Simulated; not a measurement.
Consider LiFeP (space group P4/nmm, No. 129; non-magnetic).

```yaml
crystal:
  lattice:
    - [3.64623, 0.00000, 0.00000]
    - [0.00000, 3.64623, 0.00000]
    - [0.00000, 0.00000, 5.82187]
  atoms:
    - { symbol: Li, position: [0.00000, 0.50000, 0.65402] }
    - { symbol: Li, position: [0.50000, 0.00000, 0.34598] }
    - { symbol: Fe, position: [0.00000, 0.00000, 0.00000] }
    - { symbol: Fe, position: [0.50000, 0.50000, 0.00000] }
    - { symbol: P, position: [0.50000, 0.00000, 0.79288] }
    - { symbol: P, position: [0.00000, 0.50000, 0.20712] }
```

Cartesian axes are those of the cell as printed.

All numbers come from PBEsol (PAW, without spin-orbit coupling).

Strains are applied to the cell and any free atomic positions relax; under biaxial strain the out-of-plane vector relaxes too.

One change was made to it. Results:

The volume per atom shrinks by 0.32 Å³ (12.90 Å³ → 12.58 Å³); the pressure (mean of the normal stresses, compression positive) goes from zero to 2.8 GPa; the band gap stays zero.

Q: Name the change that was made.
(A) isotropic strain +0.60 %
(B) uniaxial strain ε_yy = −1.04 %
(C) isotropic strain +4.24 %
(D) biaxial strain −1.85 %, plane normal [001], relaxed out of plane

A: D, biaxial strain −1.85 %, plane normal [001], relaxed out of plane. For comparison, the pressure in the other runs: isotropic strain +4.24 % gives -7.8 GPa; uniaxial strain ε_yy = −1.04 % gives 1.0 GPa; isotropic strain +0.60 % gives -1.4 GPa.

Without a gap, meshes like the base's 13×13×8 leave anisotropic stresses uncertain by several tenths of a GPa, and small strain energies with them. No phonon test of stability was made. Starting moments died away, wholly or in part, for the base; another magnetic solution may exist. All final runs are without spin polarisation.
